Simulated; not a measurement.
The reference is PbS in the rock salt structure (space group Fm-3m, No. 225; a = 5.9747 Å). Axes: x, y, z lie along the cube axes.

Computed with r2SCAN (PAW; 500 eV plane waves; no spin-orbit coupling).

Before the change:

| Property | Result |
|---|---|
| Valley order | L along ⟨111⟩ 0.69 eV; a point along ⟨110⟩, about 0.6 Å⁻¹ from Γ 1.58 eV |

Now apply this change: the cell is stretched by 1.00 % along z with no lateral relaxation, atoms relaxed at fixed cell.

### Question
What does the calculation give for the valley order after the change?

### Answer
The valley order (the lowest conduction-band minima on the path, energy above the VBM, named in the base's zone) changes from L along ⟨111⟩ 0.69 eV; a point along ⟨110⟩, about 0.6 Å⁻¹ from Γ 1.58 eV to L along [1-11] 0.73 eV; a point along [1-10], about 0.6 Å⁻¹ from Γ 1.62 eV. The sequence stays the same and only the energies move. The stretch makes the ⟨110⟩ points in the xy plane differ from those along [101] and [011]; the path holds only the in-plane ones, so the others may lie higher or lower.

Spin-orbit coupling, missing from the scalar runs, can matter with Pb. The levels and masses belong to the bands next to the band gap. The cells carry an imposed strain or load. No phonon test of stability was made.
